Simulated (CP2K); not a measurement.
Short convergence ladders for ZnS (F-43m, 2 atoms in the cell)

```
ZnS
1.0
    3.84457     0.00000     0.00000
    1.92229     3.32950     0.00000
    1.92229     1.10983     3.13908
Zn S
1 1
Direct
  0.00000   0.00000   0.00000
  0.25000   0.25000   0.25000
```

Base method: PBE, GPW, DZVP-MOLOPT-SR-GTH basis, GTH-PBE potentials (GTH_POTENTIALS) (CP2K).

Base settings: CUTOFF = 600 Ry; REL_CUTOFF = 50 Ry; SMEAR/METHOD = FERMI_DIRAC; ELECTRONIC_TEMPERATURE = 232.09 K; KPOINTS/SCHEME = MACDONALD 4 4 4 0.125 0.125 0.125; XC_FUNCTIONAL = PBE; Zn/BASIS_SET = DZVP-MOLOPT-SR-GTH-q12; Zn/POTENTIAL = GTH-PBE-q12; S/BASIS_SET = DZVP-MOLOPT-SR-GTH-q6; S/POTENTIAL = GTH-PBE-q6.

**Zone-centre phonons against the cutoff**

In this ladder: EPS_SCF = 1e-08; SMEAR/METHOD = default; ELECTRONIC_TEMPERATURE = default; EXTRAPOLATION = USE_GUESS; DX = 0.01 bohr.

The mesh stays at the base's, so the ladder's end is converged at best in this setting alone.

Frequencies are those of the unrelaxed cell, without the LO-TO term of polar crystals.

Only quantities that move along the ladder and can be compared are tabulated.

```tsv
CUTOFF	highest zone-centre frequency (cm⁻¹)
300 Ry	183.9
420 Ry	262.2
510 Ry	284.9
600 Ry	271.0
720 Ry	265.0
```

Coarsest CUTOFF that holds the highest zone-centre frequency within 10 cm⁻¹: not settled: the last two steps still differ by 6.0 cm⁻¹, over half the tolerance, so the ladder does not show it.

**The size of a vacancy's supercell**

On ZnS (F-43m, 4 atoms in the cell), and larger cells.

Steps: 2 x 1 x 1 supercell, one S atom taken out, nothing relaxed; 2 x 2 x 1 supercell, one S atom taken out, nothing relaxed; 3 x 2 x 2 supercell, one S atom taken out, nothing relaxed. The mesh is thinned in proportion, but for the last cell's tripled axis, which keeps 2 points and so is sampled more densely.

Only quantities that move along the ladder and can be compared are tabulated.

```csv
atoms,energy of the cell with the vacancy less the whole one (holds the removed atom on the program's zero: only its change counts) (eV)
4,281.041
8,281.611
24,281.870
```

Smallest size that holds the energy of the cell with the vacancy less the whole one (holds the removed atom on the program's zero: only its change counts) within 0.1 eV: not settled: the last two steps still differ by 0.26 eV, over half the tolerance, so the ladder does not show it.

On the base run: the starting cell has typed, rounded lattice constants, without a prior relaxation at this level. Its lattice was rescaled by up to half a per cent. Values carry the incompleteness of an atom-centred basis.
